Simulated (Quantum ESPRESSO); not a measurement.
## A self-consistent single point of Zr₄CoNi (I422, 6 atoms in the cell) with Quantum ESPRESSO

Method of the run: LDA (PZ), GBRV 1.5 ultrasoft (LDA) pseudopotentials (plane waves; Quantum ESPRESSO 7.5).

Input as run:

```fortran
&CONTROL
   calculation = 'scf'
   prefix = 'Zr4CoNi'
   outdir = './tmp/'
   pseudo_dir = './'
   verbosity = 'high'
   tprnfor = .true.
   tstress = .true.
/
&SYSTEM
   ibrav = 0
   nat = 6
   ntyp = 3
   ecutwfc = 50
   ecutrho = 400
   occupations = 'smearing'
   smearing = 'mp'
   degauss = 0.0147
/
&ELECTRONS
   conv_thr = 1e-10
/
ATOMIC_SPECIES
Zr    91.2240  zr_lda_v1.uspp.F.UPF
Co    58.9332  co_lda_v1.2.uspp.F.UPF
Ni    58.6934  ni_lda_v1.4.uspp.F.UPF
CELL_PARAMETERS {angstrom}
  -3.188285000     3.188285000     2.687145000
   3.188285000    -3.188285000     2.687145000
   3.188285000     3.188285000    -2.687145000
ATOMIC_POSITIONS {crystal}
Zr    0.917550000    0.417550000    0.835100000
Zr    0.417550000    0.582450000    0.500000000
Zr    0.582450000    0.082450000    0.164900000
Zr    0.082450000    0.917550000    0.500000000
Co    0.000000000    0.000000000    0.000000000
Ni    0.500000000    0.500000000    0.000000000
K_POINTS {automatic}
5 5 5  1 1 1
```

The program printed (abridged):

```
     Message from routine setup:
     using ibrav=0 with symmetry is DISCOURAGED, use correct ibrav instead
     G-vector sticks info
     --------------------
     sticks:   dense  smooth     PW     G-vecs:    dense   smooth      PW
     Sum        2759    1381    441                99641    35255    6425

     bravais-lattice index     =            0
     lattice parameter (alat)  =       9.9190  a.u.
     unit-cell volume          =     737.3301 (a.u.)^3
     number of atoms/cell      =            6
     number of atomic types    =            3
     number of electrons       =        83.00
     number of Kohn-Sham states=           50
     kinetic-energy cutoff     =      50.0000  Ry
     charge density cutoff     =     400.0000  Ry
     scf convergence threshold =      1.0E-10
     mixing beta               =       0.7000
     number of iterations used =            8  plain     mixing
     Exchange-correlation=  SLA  PZ   NOGX NOGC
                           (   1   1   0   0   0   0   0)

     crystal axes: (cart. coord. in units of alat)
               a(1) = (  -0.607418   0.607418   0.511943 )
               a(2) = (   0.607418  -0.607418   0.511943 )
               a(3) = (   0.607418   0.607418  -0.511943 )

     reciprocal axes: (cart. coord. in units 2 pi/alat)
               b(1) = (  0.000000  0.823156  0.976671 )
               b(2) = (  0.823156  0.000000  0.976671 )
               b(3) = (  0.823156  0.823156  0.000000 )

     ./zr_lda_v1.uspp.F.UPF
     Pseudo is Ultrasoft + core correction, Zval = 12.0
     Using radial grid of  887 points,  6 beta functions with:
     Q(r) pseudized with  6 coefficients,  rinner =    1.200   1.200   1.200
                                                       1.200   1.200

     ./co_lda_v1.2.uspp.F.UPF
     Pseudo is Ultrasoft + core correction, Zval = 17.0
     Using radial grid of  863 points,  6 beta functions with:
   [... lines left out ...]

   Crystallographic axes

     site n.     atom                  positions (cryst. coord.)
         1        Zr     tau(   1) = (  0.9175500  0.4175500  0.8351000  )
         2        Zr     tau(   2) = (  0.4175500  0.5824500  0.5000000  )
         3        Zr     tau(   3) = (  0.5824500  0.0824500  0.1649000  )
         4        Zr     tau(   4) = (  0.0824500  0.9175500  0.5000000  )
         5        Co     tau(   5) = (  0.0000000  0.0000000  0.0000000  )
         6        Ni     tau(   6) = (  0.5000000  0.5000000  0.0000000  )

     number of k points=    18  Methfessel-Paxton smearing, width (Ry)=  0.0147
                       cart. coord. in units 2pi/alat
        k(    1) = (   0.1646312   0.1646312   0.1953341), wk =   0.1280000
        k(    2) = (   0.3292624   0.3292624   0.1953341), wk =   0.1280000
        k(    3) = (   0.0000000   0.0000000   0.1953341), wk =   0.0320000
   [... 15 lines left out ...]

     Dense  grid:    99641 G-vectors     FFT dimensions: (  64,  64,  64)

     Smooth grid:    35255 G-vectors     FFT dimensions: (  45,  45,  45)

     Initial potential from superposition of free atoms

     starting charge      79.9928, renormalised to      83.0000

     negative rho (up, down):  2.494E-01 0.000E+00
     Self-consistent Calculation

     iteration #  1     ecut=    50.00 Ry     beta= 0.70
     Davidson diagonalization with overlap

---- Real-time Memory Report at c_bands before calling an iterative solver
           371 MiB given to the printing process from OS
           135 MiB allocation reported by mallinfo(arena+hblkhd)
------------------
     ethr =  1.00E-02,  avg # of iterations =  2.0

     negative rho (up, down):  2.380E-01 0.000E+00

     total energy              =   -1014.29922086 Ry
     estimated scf accuracy    <      32.11510610 Ry

     iteration #  2     ecut=    50.00 Ry     beta= 0.70
     Davidson diagonalization with overlap

---- Real-time Memory Report at c_bands before calling an iterative solver
           446 MiB given to the printing process from OS
           160 MiB allocation reported by mallinfo(arena+hblkhd)
------------------
     ethr =  1.00E-02,  avg # of iterations =  3.3

     negative rho (up, down):  2.385E-01 0.000E+00

     total energy              =   -1034.25606077 Ry
   [... lines left out ...]
     estimated scf accuracy    <      24.27046463 Ry

   [... 22 blocks of this kind left out ...]

     iteration # 26     ecut=    50.00 Ry     beta= 0.70
     Davidson diagonalization with overlap

---- Real-time Memory Report at c_bands before calling an iterative solver
           465 MiB given to the printing process from OS
           175 MiB allocation reported by mallinfo(arena+hblkhd)
------------------
     ethr =  8.88E-12,  avg # of iterations =  1.9

     negative rho (up, down):  2.445E-01 0.000E+00

     total energy              =   -1038.86358019 Ry
     estimated scf accuracy    <          2.8E-10 Ry

     iteration # 27     ecut=    50.00 Ry     beta= 0.70
     Davidson diagonalization with overlap

---- Real-time Memory Report at c_bands before calling an iterative solver
           465 MiB given to the printing process from OS
           175 MiB allocation reported by mallinfo(arena+hblkhd)
------------------
     ethr =  3.37E-13,  avg # of iterations =  4.1

     negative rho (up, down):  2.445E-01 0.000E+00
     End of self-consistent calculation

          k = 0.1646 0.1646 0.1953 (  4410 PWs)   bands (ev):

   -87.3914 -78.5729 -48.2441 -48.2022 -48.2022 -42.3199 -42.2675 -42.2674
   -33.0574 -32.9823 -32.9248 -32.9143 -11.4843 -11.4421 -11.3727 -11.2592
   -11.1730 -11.1178 -11.1039 -10.9682 -10.9020 -10.8752 -10.7591 -10.7568
     9.4231  11.7678  11.8605  12.3733  12.4581  12.4964  12.8649  12.9889
    13.4693  13.6681  13.8410  13.9173  14.2574  14.3899  14.5512  14.7645
    14.9322  15.3502  15.6426  15.8999  16.0617  16.3894  16.5700  17.3445
    17.4425  18.0402

     occupation numbers
     1.0000   1.0000   1.0000   1.0000   1.0000   1.0000   1.0000   1.0000
     1.0000   1.0000   1.0000   1.0000   1.0000   1.0000   1.0000   1.0000
     1.0000   1.0000   1.0000   1.0000   1.0000   1.0000   1.0000   1.0000
     1.0000   1.0000   1.0000   1.0000   1.0000   1.0000   1.0000   1.0000
     1.0000   1.0000   1.0000   1.0000   1.0000   1.0000   1.0000   1.0016
     1.0238   0.1273  -0.0089  -0.0000  -0.0000  -0.0000  -0.0000  -0.0000
    -0.0000  -0.0000

          k = 0.3293 0.3293 0.1953 (  4387 PWs)   bands (ev):

   -87.3914 -78.5729 -48.2441 -48.2022 -48.2022 -42.3199 -42.2676 -42.2674
   -33.0329 -32.9813 -32.9498 -32.9142 -11.4915 -11.3679 -11.3631 -11.2716
   -11.1544 -11.1472 -11.0833 -11.0155 -10.9575 -10.8382 -10.7726 -10.7677
    10.2883  11.7226  11.8409  12.2545  12.3137  12.7291  12.8104  12.8661
    13.2843  13.5259  13.7851  13.8533  14.0042  14.2235  14.6715  14.7271
    15.1138  15.1848  15.4165  15.8086  16.0173  16.0874  16.5772  17.6163
    17.7290  18.0721

     occupation numbers
     1.0000   1.0000   1.0000   1.0000   1.0000   1.0000   1.0000   1.0000
     1.0000   1.0000   1.0000   1.0000   1.0000   1.0000   1.0000   1.0000
     1.0000   1.0000   1.0000   1.0000   1.0000   1.0000   1.0000   1.0000
     1.0000   1.0000   1.0000   1.0000   1.0000   1.0000   1.0000   1.0000
     1.0000   1.0000   1.0000   1.0000   1.0000   1.0000   1.0002   1.0007
     0.9517   0.7574   0.0013  -0.0003  -0.0000  -0.0000  -0.0000  -0.0000
    -0.0000  -0.0000

   [... 16 blocks of this kind left out ...]

   [... lines left out ...]
     the Fermi energy is    15.2492 ev
!    total energy              =   -1038.86358019 Ry
   [... lines left out ...]
     internal energy E=F+TS    =   -1038.86414020 Ry

     The total energy is F=E-TS. E is the sum of the following terms:
     one-electron contribution =    -568.74014129 Ry
     hartree contribution      =     324.38781377 Ry
     xc contribution           =    -138.12000732 Ry
     ewald contribution        =    -656.39180535 Ry

     convergence has been achieved in  27 iterations

     negative rho (up, down):  2.445E-01 0.000E+00

     Forces acting on atoms (cartesian axes, Ry/au):

     atom    1 type  1   force =     0.00101354    0.00101354    0.00000000
     atom    2 type  1   force =    -0.00101354    0.00101354    0.00000000
     atom    3 type  1   force =    -0.00101354   -0.00101354   -0.00000000
     atom    4 type  1   force =     0.00101354   -0.00101354    0.00000000
     atom    5 type  2   force =     0.00000000    0.00000000    0.00000000
     atom    6 type  3   force =     0.00000000    0.00000000    0.00000000

     Total force =     0.002867     Total SCF correction =     0.000003

     negative rho (up, down):  2.445E-01 0.000E+00
          total   stress  (Ry/bohr**3)                   (kbar)     P=      -80.33
  -0.00051408  -0.00000000   0.00000000          -75.62       -0.00        0.00
  -0.00000000  -0.00051408   0.00000000           -0.00      -75.62        0.00
   0.00000000   0.00000000  -0.00061005            0.00        0.00      -89.74

   JOB DONE.
```

The run converged in 27 iterations.

The starting cell comes from a database of computed structures (which also holds hypothetical and non-ambient phases and stackings), without a prior relaxation at this level. Spin polarisation is off. With a pressure of about -8 GPa the cell is away from its equilibrium volume at this level.

Cost on one core of a shared machine: roughly 4 min.
